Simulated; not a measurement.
# ZnCu2SnS4: response to strain

The reference is ZnCu2SnS4 (space group I-4, No. 82; a = 5.4683 Å, c = 10.9348 Å). Axes: x, y, z lie along a, b, c of the conventional cell.

Strains are applied to the cell and any free atomic positions relax.

The values are results of Kohn–Sham DFT with the PBE functional, run with PAW and 420 eV plane waves, without spin-orbit coupling, not measurements.

Notes on the quantities. energy relative to the base: free energy F.

```
variant                         volume per atom  band gap  energy relative to the base
------------------------------  ---------------  --------  ---------------------------
base                                   20.44 Å³      zero                   0 meV/atom
isotropic strain −1.26 %               19.67 Å³   0.15 eV                            …
uniaxial strain ε_xx = −5.52 %         19.31 Å³   0.16 eV                 +19 meV/atom
uniaxial strain ε_zz = −5.04 %         19.41 Å³         …                 +16 meV/atom
```

**Question.** What belongs in the blanks?

**Answer.** 
- isotropic strain −1.26 %, energy relative to the base: +6.5 meV/atom
- uniaxial strain ε_zz = −5.04 %, band gap: 0.12 eV

Stability against distortions was not tested. The final runs are not spin-polarised. Gaps under 0.05 eV, about the width of the smearing, are given as zero. A zero or small gap of ZnCu2SnS4 can be the functional's error rather than a property of the material.
